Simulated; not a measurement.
# The (110) surface of anatase TiO2 in its 1x1 cell (cut with top plane 2 O + Ti, bottom plane 2 O + Ti), outermost plane spacing 1.34 Å in the ideal cut

Method: HSE06, at the PBE geometry (plane waves to 420 eV, PAW).

Set-up: 27 atoms, O18Ti9, 10.7 Å thick at the start; mesh 3x3x1; 0.025 eV smearing; dipole correction on; single point; on the structure that PBE left under its start's symmetry; no spin, no spin-orbit, no U.

- surface energy (mean of both faces): 1.25 J/m²
- ionisation potential (bulk valence edge below the top vacuum level): 7.75 eV
- electron affinity (the ionisation potential less the bulk band gap): 4.13 eV
- gap of the slab on its k-mesh: 3.77 eV
- highest filled level below the top vacuum level: 7.82 eV
- cost: about 40 core-minutes (a rough figure)
